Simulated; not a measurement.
Here is the system:

```
AlAs
1.0
   -0.03684     2.81032     2.81032
    2.81032    -0.03684     2.81032
    2.81032     2.81032    -0.03684
Al As
1 1
Cartesian
  0.00585   0.00585   0.00585
  4.18200   4.18200   4.18200
```

Method: PBEsol with spin-orbit coupling, rigid bands (plane waves, PAW). Condition of this run: uniaxial stress along [111] of 2 GPa (compression positive) (the target of the relaxation). How the cell was made: cell and atoms relaxed with PBEsol, then loaded as said.

Q: Predict the hole conductivity mass (n e² τ/σ) of dilute holes at 300 K, taking for σ the diagonal element σxx along a cubic axis. How does it differ along and across [111]?

A: 0.40 mₑ from σxx (the same from σyy and σzz). The tensor has large off-diagonal elements: the holes are much lighter along the stress axis [111] and much heavier across it.

Q: What conductivity effective mass do dilute electrons have at 300 K, again from σxx?

A: 0.32 mₑ. Here the anisotropy is weaker and reversed: somewhat heavier along [111], lighter across it.

Q: And the band gap?

A: 1.15 eV at this level; semilocal functionals usually fall short of the measured gap.

Rigid bands, one relaxation time for all states, no polarons.
